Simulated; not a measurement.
ZnS under load (space group Imm2), PBEsol with spin-orbit coupling, rigid bands. Condition of this run: uniaxial stress along [110] of 2 GPa (compression positive) (the target of the relaxation). Band gap 2.02 eV, N_c = 1.88e18 cm⁻³ and N_v = 1.98e19 cm⁻³ at 300 K, conductivity masses along x (a = (-0.03, 2.65, 2.71) Å; b = (2.65, -0.03, 2.71) Å; c = (2.62, 2.62, 0.00) Å) of 0.180 mₑ (electrons) and 0.486 mₑ (holes). Take k_BT = 0.02585 eV.

Task: What thermal injection velocity √(2k_BT/πm) limits a ballistic channel along the direction named?

Result: 1.27e7 cm/s for electrons and 7.72e6 cm/s for holes, a ratio of √(m_h/m_e) = 1.64, for dilute carriers.

Task: Find the intrinsic carrier density and the intrinsic Fermi level.

Result: n_i = √(N_c N_v) exp(−E_g/2k_BT) = 6.10e18 × exp(−39.07) = 6.6e1 cm⁻³. The level lies (k_BT/2) ln(N_v/N_c) = 30 meV from mid-gap (positive towards the conduction band). Each 0.1 eV added to the gap lowers n_i by a factor of 6.9.

Task: What built-in voltage has an abrupt junction with N_A = 1e16 and N_D = 1e17 cm⁻³, all dopants ionised?

Result: V_bi = E_g/e − (k_BT/e) ln(N_c N_v/(N_A N_D)) = 2.02 − 0.02585 × 10.52 = 1.75 V, for the computed gap.

Rigid bands with the computed gap; masses take one relaxation time for all states.
